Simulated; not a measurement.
L1₂ (Cu3Au-type) Al3Sc was calculated with PBEsol (PAW).

Settings: plane-wave cutoff 520 eV, 16×16×16 k mesh, Fermi–Dirac smearing of 0.075 eV (set automatically), scalar-relativistic PAW data made under PBE.

Computed at the level's own relaxed cell.

Hill averages of the elastic tensor: K = 91.7 GPa, G = 75.7 GPa. Volume 16.877 Å³/atom, mean atomic mass 31.475 u.

### Question
Work out the density, the sound velocities of a polycrystal and the elastic Debye temperature, and Pugh's ratio at this level.

### Answer
ρ = 1.66054 × 31.475/16.877 = 3.097 g/cm³. v_l = √[(K + 4G/3)/ρ] = 7.887 km/s and v_t = √(G/ρ) = 4.944 km/s. The mean follows from 3/v_m³ = 1/v_l³ + 2/v_t³: v_m = 5.445 km/s. Θ_D = (ħ/k_B) v_m (6π²/V)^(1/3) = 76.38 K Å s/km × 5.445 × 1.5196 Å⁻¹ = 632 K, counting all atoms of the cell. K/G = 1.21, to be set beside Pugh's rough bound of 1.75 between brittle and ductile metals.

The program is a first-principles code.
